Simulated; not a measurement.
**Ge, response to strain**

Consider Ge (space group P6_3/mmc, No. 194; a = 4.061 Å, c = 6.691 Å; a cell from a computed database, its experimental status unchecked). Axes: x lies along a and z along c of the hexagonal cell.

Strains are applied to the cell and any free atomic positions relax; under biaxial strain the out-of-plane vector relaxes too; under stress the whole cell relaxes.

Computed with Kohn–Sham DFT with the PBE functional, run with PAW and 420 eV plane waves, spin-orbit coupling left out, earlier PAW set.

```json
[
 {"change": "base", "space group": "P6_3/mmc (No. 194)", "shortest interatomic distance": "2.490 Å"},
 {"change": "biaxial strain −0.73 %, plane normal [001], relaxed out of plane", "space group": "P6_3/mmc (No. 194)", "shortest interatomic distance": "(withheld)"},
 {"change": "biaxial strain +0.25 %, plane normal [001], relaxed out of plane", "space group": "P6_3/mmc (No. 194)", "shortest interatomic distance": "(withheld)"},
 {"change": "biaxial strain +0.72 %, plane normal [001], relaxed out of plane", "space group": "P6_3/mmc (No. 194)", "shortest interatomic distance": "2.503 Å"},
 {"change": "uniaxial stress, 5 GPa compression along x", "space group": "Cmcm (No. 63)", "shortest interatomic distance": "2.456 Å"},
 {"change": "uniaxial stress, 3 GPa compression along x", "space group": "Cmcm (No. 63)", "shortest interatomic distance": "(withheld)"},
 {"change": "uniaxial stress, 5 GPa tension along x", "space group": "Cmcm (No. 63)", "shortest interatomic distance": "2.496 Å"},
 {"change": "uniaxial stress, 0.5 GPa tension along x", "space group": "Cmcm (No. 63)", "shortest interatomic distance": "2.491 Å"}
]
```

**Question.** What belongs in the blanks?

**Answer.** 
- biaxial strain −0.73 %, plane normal [001], relaxed out of plane, shortest interatomic distance: 2.478 Å
- biaxial strain +0.25 %, plane normal [001], relaxed out of plane, shortest interatomic distance: 2.495 Å
- uniaxial stress, 3 GPa compression along x, shortest interatomic distance: 2.468 Å

Stability under load was not tested beyond the relaxation. This is not the structure that Ge has at room temperature and ambient pressure.
